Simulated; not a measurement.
This concerns the energy of one form of KTiO2F over another. The value is E(A) − E(B), in meV per atom.

A: KTiO2F (Pma2), 20 atoms in the cell; this is a structure built by hand that this text hasn't matched to a measured one; spin state with r2SCAN: run without spin, k-point mesh 8×4×4 on the run's own vectors.
```
CELL_PARAMETERS angstrom
      3.80278     0.00002    -0.00003
      0.00004     8.05650     0.05923
     -0.00006     0.05923     8.05617
ATOMIC_POSITIONS crystal
  K  0.49679 0.26040 0.26143
  Ti 0.98349 0.01901 0.02005
  O  0.00256 0.24968 0.00069
  O  0.00256 0.99966 0.25067
  O  0.50944 0.99668 0.99765
  K  0.49681 0.23894 0.73994
  Ti 0.98353 0.98029 0.48135
  F  0.00578 0.24973 0.50065
  F  0.00579 0.99970 0.75062
  O  0.50943 0.00269 0.50366
  K  0.49680 0.73894 0.23994
  Ti 0.98349 0.48029 0.98136
  F  0.00579 0.74971 0.00064
  F  0.00578 0.49970 0.25061
  O  0.50944 0.50268 0.00366
  K  0.49682 0.76039 0.76141
  Ti 0.98354 0.51900 0.52006
  O  0.00255 0.74968 0.50069
  O  0.00256 0.49966 0.75067
  O  0.50943 0.49670 0.49765
```

B: KTiO2F (P4/mmm), 5 atoms in the cell; this is a cell whose start was taken from, or built on, an entry of a structure database, and that this text hasn't matched to a measured one; spin state with r2SCAN: run without spin, k-point mesh 10×10×8 on the run's own vectors.
```
CELL_PARAMETERS angstrom
      3.84203     0.00000     0.00000
      0.00000     3.84203     0.00000
      0.00000     0.00000     4.12707
ATOMIC_POSITIONS crystal
  K  0.00000 0.00000 0.00000
  Ti 0.50000 0.50000 0.50000
  O  0.50000 0.00000 0.50000
  O  0.00000 0.50000 0.50000
  F  0.50000 0.50000 0.00000
```

Computed with an electronic-structure code (plane waves, PAW), the program's default PAW set, cutoff 420 eV for HSE06 and 500 eV for r2SCAN. The structures are at rest with r2SCAN; other levels are single points on them. HSE06 runs on coarser k-point meshes, mended by the r2SCAN difference between the two meshes. Neutral cells; Fermi-Dirac smearing of at most 0.05 eV in the solids, energies taken to zero width. The lattices are those relaxed with r2SCAN, so at other levels the solids can be strained. Larger cells are relaxed on a coarser mesh till forces fall under 0.03 eV/Å, which some starts already meet. A dispersion term (D3(BJ), or D4 for r2SCAN) was computed beside these levels and is taken off wherever the name lacks it. The PAW files were made for PBE and serve at the other functionals too. Space groups of crystals are read within 0.01 Å. No zero-point or thermal terms. No structure search was made; lower ones may exist. No phonons were computed, so the higher form may be unstable once its symmetry is let go.

Task: Predict the value from HSE06.

Result: -102 meV/atom for A less B, so KTiO2F (Pma2) (A) lies lower.

The program is a quantum-chemistry and plane-wave code.
